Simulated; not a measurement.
Base system: IrO2 in the rutile structure (space group P4_2/mnm, No. 136; a = 4.4877 Å, c = 3.1615 Å). Axes: x, y, z lie along a, b, c of the conventional cell.

All numbers come from an electronic-structure code, r2SCAN, PAW, cutoff 500 eV, without spin-orbit coupling.

For the base:

```
Quantity           Result
---------------  --------
Volume per atom  10.61 Å³
Band gap             zero
```

Perturbation: uniaxial stress, 3 GPa compression along z; all other stress components relax to zero.

**Question.** How does this affect the energy relative to the base, volume per atom and band gap?

**Answer.** The energy goes up by 0.6 meV/atom; the volume per atom stays essentially unchanged (10.61 Å³ against 10.59 Å³); the band gap is still zero.

Without a gap, meshes like the base's 11×11×15 leave anisotropic stresses uncertain by several tenths of a GPa, and small strain energies with them. Load acts through the strain it causes; cell and atoms are relaxed under it. Beyond what the load breaks, stability against distortions was not tested. No Hubbard U is applied, and correlation can decide whether such a compound is a metal. The final runs are not spin-polarised.
